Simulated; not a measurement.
The reference is PtS₂ in the CdI2 type structure (space group P-3m1, No. 164; layered; relaxed with 0.1 eV smearing).

```cif
data_PtS2
_chemical_formula_sum 'Pt1 S2'
_space_group_name_H-M_alt 'P-3m1'
_space_group_IT_number 164
_space_group_name_Hall '-P 3 2"'
_cell_length_a 3.55954
_cell_length_b 3.55954
_cell_length_c 4.38228
_cell_angle_alpha 90.000
_cell_angle_beta 90.000
_cell_angle_gamma 120.000
loop_
_atom_site_label
_atom_site_type_symbol
_atom_site_symmetry_multiplicity
_atom_site_Wyckoff_symbol
_atom_site_fract_x
_atom_site_fract_y
_atom_site_fract_z
_atom_site_occupancy
Pt1 Pt 1 a 0.00000 0.00000 0.00000 1
S1 S 2 d 0.66667 0.33333 0.27136 1
```

All numbers come from an electronic-structure code, PBEsol-D3(BJ), PAW, cutoff 420 eV, scalar-relativistic without spin-orbit coupling.

Base values:

```
Property   Result
--------  -------
Pressure  0.0 GPa
Band gap     zero
```

Modification: the cell is scaled by 1.0466 in all directions, atoms relaxed at fixed cell.

Task: What does the calculation give for the energy relative to the base after the change?

Result: The energy rises by 87 meV/atom.

Task: What happens to the pressure?

Result: The pressure (mean of the normal stresses, compression positive) goes from zero to -10.4 GPa.

Task: Predict the new largest internal atomic displacement.

Result: The largest internal atomic displacement amounts to 0.125 Å.

Task: Predict the new band gap.

Result: The band gap remains zero.

With Pt present, leaving out spin-orbit coupling can change the band edges. The cells carry an imposed strain or load. Stability against distortions was not tested. The final runs are not spin-polarised. This level pulls the layers of PtS2 much too close together: the c axis of 4.38 Å is far shorter than the measured one. Real PtS2 is a semiconductor, so the zero gap is a miss of this level, and the energy, pressure and displacement also belong to this collapsed structure.
